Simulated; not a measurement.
**Worked example: self-consistent single point of BiN (P1, 4 atoms in the cell) in the unnamed code**

Method: LDA (PW92), PAW files made with PBE (plane waves; the unnamed code).

Input:

Unnamed-code input:
```yaml
crystal:
  lattice:
    - [3.613745, 0.000000, 0.000000]
    - [0.345924, 3.644288, 0.000000]
    - [0.076798, -0.001919, 5.317762]
  atoms:
    - { symbol: Bi, position: [0.649660, 0.904010, 0.961190] }
    - { symbol: Bi, position: [0.101000, 0.351620, 0.459740] }
    - { symbol: N, position: [0.693030, 0.949590, 0.545680] }
    - { symbol: N, position: [0.065290, 0.298650, 0.044310] }
kpoints:
  mp_grid:
    grid: [5, 5, 3]
hamiltonian:
  xc: lda
  pseudopotentials:
    paw: { folder: ./paw }
    kind: paw
scf:
  occupations:
    method: fermi_dirac
    width: 0.05 eV
output:
  forces: true
  eigenvalues: true
  stress: true
```

The program printed (abridged):

```
WARN basis.ecutwfc = 420 eV, the default
WARN dft: RAYON_NUM_THREADS=1 ignored (pool sized by the plan → 1); use --threads N
Pseudopotentials: kind: paw
Pseudopotential: Bi, paw, valence charge 15
Pseudopotential: N, paw, valence charge 5
Crystal: 4 atoms, lattice volume = 70.032 Å³
Basis set: ecut = 420 eV, 1345 PW (Γ)
Bands: 24, of which v1, the nominal top of the filled ones, is band 20 counted from 1 (19 counted from 0)
Symmetry: 1 space group operations
Space group: P1 (ITA 1), of the structure as read, at distance tolerance 4.1e-5 Å
k-points: 38 of 75 (time reversal used)
PAW frozen core: Bi, regenerated for the run's functional, and the local potential with it
PAW frozen core: N, regenerated for the run's functional, and the local potential with it
Initial density: superposition of atomic densities (chi_scale 0.1, normalization cell, long waves kept (reshape's long-wave potential 0.00 eV rms))
Initial wavefunctions: pseudopotential atomic-orbital guess
Eigensolver: davidson
Functional: x = slater, c = lda
SCF iter   1: F=—  HF=-24921.829634 eV  |F-HF|=—  |Δ(HF+E_count)|=         —  Δρ=6.19e-2  dr2=3.92e0  ethr=3.10e-3  ⟨swp⟩=6.2  Hψ=4248  notcnv=0
all-band conjugate gradients solve this SCF's bands
preconditioner: auto → Resta (q_TF=auto, 2.485 Å⁻¹)
SCF iter   2: F=—  HF=-24921.108595 eV  |F-HF|=—  |Δ(HF+E_count)|=   7.21e-1  Δρ=2.64e-2  dr2=7.12e-1  ethr=3.10e-3  ⟨swp⟩=2.0  Hψ=1490  notcnv=0
SCF iter   3: F=—  HF=-24920.947316 eV  |F-HF|=—  |Δ(HF+E_count)|=   1.61e-1  Δρ=4.92e-3  dr2=1.47e-2  ethr=1.78e-3  ⟨swp⟩=2.2  Hψ=1283  notcnv=0
SCF iter   4: F=—  HF=-24920.944338 eV  |F-HF|=—  |Δ(HF+E_count)|=   2.98e-3  Δρ=5.45e-4  dr2=1.71e-4  ethr=3.69e-5  ⟨swp⟩=2.3  Hψ=1347  notcnv=0
SCF iter   5: F=—  HF=-24920.944398 eV  |F-HF|=—  |Δ(HF+E_count)|=   6.05e-5  Δρ=1.46e-4  dr2=1.53e-5  ethr=4.27e-7  ⟨swp⟩=2.9  Hψ=1800  notcnv=0
SCF iter   6: F=—  HF=-24920.944389 eV  |F-HF|=—  |Δ(HF+E_count)|=   9.20e-6  Δρ=2.50e-5  dr2=3.92e-7  ethr=3.82e-8  ⟨swp⟩=2.0  Hψ=1649  notcnv=0
SCF iter   7: F=-24920.944389 eV  HF=-24920.944389 eV  |F-HF|=3.10e-9  |Δ(HF+E_count)|=   2.61e-8  Δρ=4.01e-6  dr2=1.17e-8  ethr=2.50e-10  ⟨swp⟩=5.3  Hψ=3746  notcnv=0
SCF 1 converged in 7 iterations: F = -24920.944389 eV  dr2 = 1.17e-8
SCF converged after 7 iterations
Free energy (F): -24920.944389 eV
Harris-Foulkes:  -24920.944389 eV  (|F-HF|=3.10e-9)
Internal energy: -24920.944388 eV  (E = F + TS)
E sigma→0 (E₀):  -24920.944388 eV
Entropy (-TS):   -0.000001 eV (-0.000 meV/atom)
Fermi energy:    12.405812 eV
--- Per-component energies (eV) ---
  E_band       = -106.638570
  E_kinetic    = 759.139459
  E_local      = -2592.406411  (includes V_loc(G=0)·N_el)
  E_nonlocal   = 901.863345
  E_hartree    = 935.327404
  E_xc         = -420.315276
  E_vxc        = -414.207730  (∫ρ·V_xc dr)
  E_paw        = -20938.112422  (= ΣΔE_a)
  E_vpaw       = -631.681389  (= ΣTr[D̂ρ^β])
  E_aug_tail   = 0.001924  (compensation charges beyond the density's cutoff)
  E_ewald      = -3566.592856
  E_core_change = 0.150446  (= ΣΔE_core)
  E_smearing   = -0.000001  (= −TS)
  E_closure    = -0.000000  (closes the sum)
  Σ components = -24920.944389   (vs F -24920.944389, Δ=0.00e0)
--- Forces (eV/Å), atoms counted from 1 ---
  atom   1  Bi    -0.17936485    -0.18514988     0.13230836
  atom   2  Bi     0.21679206     0.14383370     0.11187031
  atom   3  N     -0.15159009    -0.05148933    -0.12249521
  atom   4  N      0.11416335     0.09280425    -0.12167754
  max |Σ_I F_I| component: 5.91e-6 eV/Å
--- Stress (GPa, compression-positive) ---
        1.183252      -0.177998      -0.391139
       -0.177998       0.889187      -0.052218
       -0.391138      -0.052217       0.163261
  P = ⅓ Tr σ = 0.7452 GPa (7.452 kbar)
  The stress holds the Pulay correction. Without it, at fixed plane waves, as pw.x and ABINIT print it: P = 0.5294 GPa
--- Band table (eV; the first three rows and the last of 38) ---
  k-point 0: bands = ["-10.9293", "-10.8206", "-10.7849", "-10.7766", "-10.7611", "-10.7500", "-10.7187", "-10.6686", "-10.6405", "-10.6339", "-4.6224", "-1.4435", "1.8219", "5.1288", "6.9096", "8.1552", "8.4124", "9.8110", "9.9343", "10.1669", [...]
  k-point 1: bands = ["-10.8840", "-10.8141", "-10.8032", "-10.7843", "-10.7450", "-10.7376", "-10.7215", "-10.6739", "-10.6663", "-10.6479", "-4.1095", "-2.6857", "2.8906", "4.2994", "8.3112", "8.5615", "8.6803", "9.4014", "9.6740", "10.5893", [...]
  k-point 2: bands = ["-10.9164", "-10.7925", "-10.7846", "-10.7718", "-10.7516", "-10.7357", "-10.7248", "-10.6829", "-10.6607", "-10.6410", "-4.2835", "-1.2804", "1.4440", "4.4505", "6.1809", "8.4493", "9.2454", "9.5624", "10.2748", "10.5248", [...]
  k-point 37: bands = ["-10.8781", "-10.8360", "-10.7778", "-10.7583", "-10.7343", "-10.7208", "-10.6990", "-10.6759", "-10.6658", "-10.6561", "-2.5319", "-1.7228", "1.1951", "2.0982", "6.9633", "8.1090", "8.7775", "9.3014", "10.9866", "11.3101", [...]
```

The run converged in 7 iterations.

The starting cell comes from a database of computed structures (which also holds hypothetical and non-ambient phases and stackings), without a prior relaxation at this level. Its lattice was rescaled by a random factor within 2.5 % of one. Spin-orbit coupling is off. The unnamed code's pressure includes its estimate of the finite-basis (Pulay) stress.
